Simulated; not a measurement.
Start from CuI in the zinc blende structure (space group F-43m, No. 216).

```yaml
crystal:
  lattice:
    - [0.00000, 3.03891, 3.03891]
    - [3.03891, 0.00000, 3.03891]
    - [3.03891, 3.03891, 0.00000]
  atoms:
    - { symbol: I, position: [0.75000, 0.75000, 0.75000] }
    - { symbol: Cu, position: [0.00000, 0.00000, 0.00000] }
```

Cartesian axes are those of the cell as printed.

Level of theory: PBE (PAW; 420 eV plane waves; without spin-orbit coupling), earlier PAW set.

Base values:

The valley order is Γ 1.10 eV; L along ⟨111⟩ 2.13 eV.

Now apply this change: strain tensor (xx, yy, zz, yz, xz, xy) = (+0.26, −2.10, −1.08, −0.78, +0.54, +0.19) %, atoms relaxed at fixed cell.

What does the calculation give for the largest internal atomic displacement after the change?

The largest internal atomic displacement is 0.014 Å.

What happens to the valley order?

The valley order (the lowest conduction-band minima on the path, energy above the VBM, named in the base's zone) changes from Γ 1.10 eV; L along ⟨111⟩ 2.13 eV to Γ 1.15 eV; L along [1-1-1] 2.03 eV; L along [111] 2.13 eV; L along [11-1] 2.16 eV.

Spin-orbit coupling, missing from the scalar runs, can matter with I. The levels and masses belong to the bands next to the band gap. Whether these cells are dynamically stable was not tested. The final runs are not spin-polarised.
